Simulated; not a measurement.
**What uniaxial strain ε_xx = +1.00 % does to Re**

Base system: Re in the hcp (Mg type) structure (space group P6_3/mmc, No. 194; a = 2.776 Å, c = 4.481 Å; relaxed with 0.1 eV smearing). Axes: x lies along a and z along c of the hexagonal cell.

Now apply this change: the cell is stretched by 1.00 % along x with no lateral relaxation, atoms relaxed at fixed cell.

All numbers come from DFT with PBE, PAW potentials and a 420 eV plane-wave cutoff, scalar-relativistic without spin-orbit coupling. k-mesh 24×24×13 (Γ-centred); smearing 0.1 eV (Fermi–Dirac).

| quantity | base | changed | shift |
|---|---|---|---|
| shortest interatomic distance | 2.755 Å | 2.759 Å | +0.004 Å |
| energy relative to the base (free energy F) | 0 meV/atom | +2.7 meV/atom | +2.7 meV/atom |
| pressure (mean of the normal stresses, compression positive) | 0.0 GPa | -3.5 GPa | -3.5 GPa |
| band gap | zero | zero | – |
| stress (xx, yy, zz, yz, xz, xy; compression positive) | – | (-5.7, -2.6, -2.2, 0.0, 0.0, 0.0) GPa | – |

Final structure:

```xyz
2
Lattice="2.8042 0.0000 0.0000 -1.4021 2.4045 0.0000 0.0000 0.0000 4.4809" Properties=species:S:1:pos:R:3 pbc="T T T"
Re     1.4021     0.8052     3.3607
Re     0.0000     1.5992     1.1202
```

Cost of the whole job for the changed cell (relaxation, final SCF and bands): very roughly 60 core-seconds.

No phonon test of stability was made. All final runs are without spin polarisation.
